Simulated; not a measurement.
Adsorption energy and surface dipole of H on the 1x1 (111) surface of ScAl3 (cut with top plane 3 Al + Sc), one in a 1x1 cell, started at the site 'hollow Al-Al-Sc over Al at depth 4.9 Å', worked from the runs' numbers; total energies count from the potentials' own zero.

Host crystal: ScAl3, a metal or without a clear band gap (PBE).

Computed with PBE (plane waves to 420 eV, PAW).

Slab: 17 atoms, 7.4 Å thick at the start under the adsorbate (thin: gaps and levels are the slab's own); k 6x6x1, smearing 0.1 eV, dipole-corrected; 8 atoms held, the rest relaxed; held to the start's symmetry, so lower structures may exist; no spin, no spin-orbit, no U, no dispersion correction. At the end H sits in the hollow, 1.90 Å from two Al and 2.04 Å from one Sc. In PBE it is, or lies within 0.03 eV of, the lowest of the starts that converged.

| quantity | value |
|---|---|
| slab with the adsorbate | -15012.243 eV |
| clean slab, same cell and mesh | -14996.012 eV |
| reference, ½ H2(g) | -15.872 eV |
| area of the cell | 29.20 Å² |
| change of the step from the bottom to the top vacuum level | -0.169 eV |

Problem. What is the adsorption energy against this reference?

Solution. E(slab + adsorbate) − E(slab) − E(reference) = -0.36 eV, so in this state the adsorbate is more stable than in the reference, at a coverage of 3.42 a nm².

Problem. What dipole does adsorption add to the slab along the outward normal (Helmholtz relation, ε₀ = 0.005526 e/(V·Å))?

Solution. p = −ε₀·A·ΔV = 0.027 e·Å = 0.13 D; its positive end points to the vacuum, which lowers the vacuum level.
